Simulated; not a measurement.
Start from a 12-atom supercell of Li in the bcc (W type) structure (space group Im-3m, No. 229; a = 3.4352 Å) at its relaxed geometry.

(Cell as relaxed with PBE.)

Levels (PAW): PBE (420 eV, no spin-orbit coupling); r2SCAN (500 eV, without spin-orbit coupling).

Each level relaxes its own structure.

Perturbation: a neutral H interstitial (started 1.81 Å from the nearest host atom), atoms relaxed at fixed cell, starting from a slightly rattled geometry.

| quantity | PBE | r2SCAN |
|---|---|---|
| final site of the added atom | 5 Li at 1.96–2.13 Å | 4 Li at 1.98–2.10 Å |
| largest displacement of a host atom from its site in the perfect cell | 0.36 Å | 0.40 Å |
| pressure | -0.4 GPa | -0.4 GPa |

The count of Li neighbours around H differs (5 against 4), but such a count hangs on a distance cutoff in a distorted site, and the host atoms shift in nearly the same way at both levels, so it does not show that H sits in a different site; PBE's largest displacement of a host atom from its site in the perfect cell lies 0.04 Å below r2SCAN's; the two agree on the pressure. Neither level is exact; r2SCAN is the comparison here, not a measurement.

The cell is small, so the values are those of an ordered compound at a high defect concentration; dilute-limit values will differ. The final runs are not spin-polarised.
